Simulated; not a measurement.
Adsorption energy and surface dipole of Cl on the 1x1 (100) surface of rock-salt HfC (cut with top plane C + Hf), one in a 1x1 cell, started at the site 'top Hf', worked from the runs' numbers; total energies count from the potentials' own zero.

Level of theory: PBE (plane waves to 420 eV, PAW).

Model: 9-atom slab, 7.0 Å thick at the start under the adsorbate (thin: gaps and levels are the slab's own), 8x8x1 mesh, Fermi-Dirac 0.1 eV, dipole correction, 4 atoms held, the rest relaxed; held to the start's symmetry, so lower structures may exist; no spin, no spin-orbit, no U, no dispersion correction. At the end it is bonded to Hf. In PBE this state lies 0.08 eV over the lowest of the starts that converged ('hollow C-C-Hf-Hf').

```json
[
 {"quantity": "slab with the adsorbate", "value": "-64974.515 eV"},
 {"quantity": "clean slab, same cell and mesh", "value": "-63894.215 eV"},
 {"quantity": "reference, ½ Cl2(g)", "value": "-1079.444 eV"},
 {"quantity": "area of the cell", "value": "10.82 Å²"},
 {"quantity": "change of the step from the bottom to the top vacuum level", "value": "3.326 eV"}
]
```

Q: What is the adsorption energy against this reference?

A: E(slab + adsorbate) − E(slab) − E(reference) = -0.86 eV, so in this state the adsorbate is more stable than in the reference, at a coverage of 9.24 a nm².

Q: What dipole does adsorption add to the slab along the outward normal (Helmholtz relation, ε₀ = 0.005526 e/(V·Å))?

A: p = −ε₀·A·ΔV = -0.199 e·Å = -0.96 D; its negative end points to the vacuum, which raises the vacuum level.
